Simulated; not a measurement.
Surface energy of faces of alpha gallium in PBE and in RPBE, in the program (plane waves, PAW). Symmetric slabs relaxed with PBE from ideal cuts in 1x1 cells (the lowest computed cut and spin start of each face; real faces may reconstruct in larger cells); RPBE values are single points on them, with the bulk at the same level. No spin-orbit coupling, no U.

| face | PBE (J/m²) | RPBE (J/m²) |
|---|---|---|
| (010) | 0.84 | 0.70 |
| (100) | 0.47 | 0.35 |
| (101) | 0.57 | ? |
| (110) | 0.67 | 0.54 |
| (111) | 0.54 | 0.40 |
| (120) | 0.56 | 0.43 |
| (121) | 0.59 | 0.48 |
| (201) | 0.55 | 0.43 |
| (210) | 0.49 | 0.38 |

Problem. Fit a straight line y = a·x + b by least squares to the 8 complete rows (x: PBE (J/m²); y: RPBE (J/m²)).

Solution. the means are x̄ = 0.5887 and ȳ = 0.4637; Σ(x − x̄)² = 0.098287 and Σ(x − x̄)(y − ȳ) = 0.092737, so a = 0.944 and b = ȳ − a·x̄ = -0.092. The largest residual is 0.018.

Problem. What does the line predict for the withheld row, (101), and what did the calculation give?

Solution. the line gives 0.45; the calculation gave 0.45, a miss of 0.00, of the size of the fitted rows' scatter and rounding.

The program is an electronic-structure code.
